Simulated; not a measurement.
AlP/ZnS (001) superlattice on ZnS, mixed-anion interfaces in a 1x2 pattern, space group Pmm2.

```xyz
48
Lattice="3.8493 0.0000 0.0000 0.0000 7.6986 0.0000 0.0000 0.0000 33.0580" Properties=species:S:1:pos:R:3 pbc="T T T"
S      1.9246     0.0000    33.1164
P      1.9246     3.8493    -0.0117
Al     1.9246     1.9829     1.3866
Al     1.9246     5.7157     1.3866
P      0.0000     1.8951     2.7701
P      0.0000     5.8035     2.7701
Al     0.0000     0.0000     4.1887
Al     0.0000     3.8493     4.1361
P      1.9246     0.0000     5.5747
P      1.9246     3.8493     5.5335
Al     1.9246     1.9360     6.9458
Al     1.9246     5.7626     6.9458
P      0.0000     1.9355     8.3374
P      0.0000     5.7631     8.3374
Al     0.0000     0.0000     9.7145
Al     0.0000     3.8493     9.7439
P      1.9246     0.0000    11.1026
P      1.9246     3.8493    11.1390
Al     1.9246     1.9075    12.5127
Al     1.9246     5.7911    12.5127
P      0.0000     1.9259    13.9050
P      0.0000     5.7727    13.9050
Al     0.0000     0.0000    15.2559
Al     0.0000     3.8493    15.3211
S      1.9246     0.0000    16.6339
P      1.9246     3.8493    16.6405
Zn     1.9246     2.0288    18.0646
Zn     1.9246     5.6698    18.0646
S      0.0000     1.8907    19.4307
S      0.0000     5.8079    19.4307
Zn     0.0000     0.0000    20.8243
Zn     0.0000     3.8493    20.7616
S      1.9246     0.0000    22.1765
S      1.9246     3.8493    22.1310
Zn     1.9246     1.9376    23.5145
Zn     1.9246     5.7610    23.5145
S      0.0000     1.9359    24.8751
S      0.0000     5.7627    24.8751
Zn     0.0000     0.0000    26.2206
Zn     0.0000     3.8493    26.2518
S      1.9246     0.0000    27.5779
S      1.9246     3.8493    27.6155
Zn     1.9246     1.9081    28.9583
Zn     1.9246     5.7905    28.9583
S      0.0000     1.9223    30.3196
S      0.0000     5.7763    30.3196
Zn     0.0000     0.0000    31.6269
Zn     0.0000     3.8493    31.7528
```

Computed with PBE (plane waves to 420 eV, PAW). Scalar-relativistic, without spin–orbit coupling; PBE gaps are too small against experiment. Its k-point mesh 6×3×1, Fermi–Dirac width 0.01 eV.

### Question
List the levels next to the gap at Γ of this cell's own (folded) zone, from the top of the valence band (the table ends after a fixed count of bands, which can cut a degenerate set).

### Answer
```tsv
band	E − E_v (eV)
v4	-0.734
v3	-0.687
v2	-0.569
v1	-0.017
c1	1.091
c2	1.365
c3	1.510
c4	1.779
```
